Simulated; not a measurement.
**Response to strain in ZnSiP2**

Take ZnSiP$_{2}$ in the chalcopyrite structure (space group I-42d, No. 122) as the base.

```xyz
8
Lattice="-2.7093 2.7093 5.2698 2.7093 -2.7093 5.2698 2.7093 2.7093 -5.2698" Properties=species:S:1:pos:R:3 pbc="T T T"
Zn     0.0000     0.0000     0.0000
Zn     0.0000     2.7093     2.6349
Si     0.0000     0.0000     5.2698
Si     2.7093     0.0000     2.6349
P      1.2608     1.3546     6.5873
P      1.3546    -1.2608     3.9524
P      1.4485     1.3546     1.3175
P      1.3546     3.9701    -1.3175
```

Cartesian axes are those of the cell as printed.

Strains are applied to the cell and any free atomic positions relax.

Level of theory: PBE, PAW, 420 eV (scalar-relativistic without spin-orbit coupling).

Notes on the quantities. pressure: mean of the normal stresses, compression positive; energy relative to the base: free energy F.

| variant | electron mass | band gap | pressure | volume per atom | energy relative to the base |
|---|---|---|---|---|---|
| base | 1.5 mₑ along c, 0.26 mₑ across (at Γ) | 1.36 eV | 0.00 GPa | 19.34 Å³ | 0 meV/atom |
| uniaxial strain ε_xx = +0.75 % | 1.5 mₑ along z, 0.26 mₑ across (at Γ) | 1.35 eV | -0.62 GPa | 19.49 Å³ | +0.5 meV/atom |
| uniaxial strain ε_xx = +1.50 % | 1.6 mₑ along z, 0.26 mₑ across (at Γ) | 1.34 eV | -1.21 GPa | 19.63 Å³ | +1.8 meV/atom |
| uniaxial strain ε_xx = +2.25 % | 1.6 mₑ along z, 0.27 mₑ across (at Γ) | 1.33 eV | -1.78 GPa | 19.78 Å³ | +4.0 meV/atom |
| uniaxial strain ε_xx = +3.00 % | 1.7 mₑ along z, 0.27 mₑ across (at Γ) | 1.33 eV | -2.33 GPa | 19.92 Å³ | +7.1 meV/atom |

Masses are band curvatures over ±0.01 Å⁻¹ around the edge. Gaps are read on the SCF mesh and a high-symmetry path. No phonon test of stability was made.
